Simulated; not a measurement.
The slab is C(100) 2x1 dimer surface, 2 rows of 3 dimers, 6 layers, bottom layer H-capped and fixed; cell 10.1 x 7.5 Å; F adsorbed with H on the dimer's other atom; about 4 Å thick over the host's atoms, 24 atoms held. These are PBE-D3(BJ) (plane waves to 420 eV, PAW) values and carry that method's errors. Sampling: 1x2x1 k points. The slab states were run without spin polarisation. Slab thickness, cell and mesh are as stated and are not converged limits. Each barrier is the saddle point's height over the relaxed start (climbing-image NEB, finished by a saddle search where needed); no vibrational corrections are included. The program's default check of the saddle order raised no doubt, which doesn't prove first order. The ends were relaxed from one prepared geometry each.

Consider this step: two adsorbed atoms pair up and leave as HF (intradimer).

Start:

```csv
atom,x (Å),y (Å),z (Å)
C(5),4.400,1.886,4.709
C(19),4.400,4.401,4.709
C(42),6.225,0.637,6.267
C(43),7.614,0.637,6.264
C(44),5.738,1.899,5.568
C(45),8.096,1.902,5.573
C(46),6.919,1.912,4.586
C(56),6.103,3.144,6.380
C(57),7.741,3.144,6.397
C(58),5.738,4.389,5.568
C(59),8.096,4.386,5.573
C(60),6.919,4.376,4.586
C(62),6.917,3.144,3.762
C(70),6.225,5.651,6.267
C(71),7.614,5.651,6.264
F(84),5.543,3.144,7.643
H(85),8.133,3.144,7.418
```

End:

| atom | x (Å) | y (Å) | z (Å) |
|---|---|---|---|
| C(5) | 4.400 | 1.887 | 4.721 |
| C(19) | 4.400 | 4.401 | 4.721 |
| C(42) | 6.221 | 0.629 | 6.274 |
| C(43) | 7.609 | 0.630 | 6.280 |
| C(44) | 5.742 | 1.887 | 5.580 |
| C(45) | 8.096 | 1.885 | 5.584 |
| C(46) | 6.912 | 1.888 | 4.565 |
| C(56) | 6.205 | 3.144 | 6.306 |
| C(57) | 7.602 | 3.144 | 6.245 |
| C(58) | 5.742 | 4.401 | 5.580 |
| C(59) | 8.096 | 4.403 | 5.584 |
| C(60) | 6.912 | 4.400 | 4.565 |
| C(62) | 6.915 | 3.144 | 3.763 |
| C(70) | 6.221 | 5.659 | 6.274 |
| C(71) | 7.609 | 5.658 | 6.280 |
| F(84) | 4.633 | 3.150 | 8.625 |
| H(85) | 5.375 | 3.148 | 8.024 |

Task: Give the geometry at the top of the path.

Result: 
```
atom   x (Å)  y (Å)  z (Å)
-----  -----  -----  -----
C(5)    4.40   1.89   4.72
C(19)   4.40   4.40   4.72
C(42)   6.23   0.63   6.28
C(43)   7.62   0.63   6.26
C(44)   5.73   1.89   5.58
C(45)   8.10   1.90   5.58
C(46)   6.93   1.90   4.57
C(56)   6.22   3.14   6.22
C(57)   7.69   3.14   6.39
C(58)   5.73   4.40   5.58
C(59)   8.10   4.39   5.58
C(60)   6.93   4.39   4.57
C(62)   6.92   3.14   3.76
C(70)   6.23   5.65   6.28
C(71)   7.62   5.65   6.26
F(84)   6.01   3.14   8.18
H(85)   7.06   3.14   7.85
```
It lies 3.66 eV over the start.
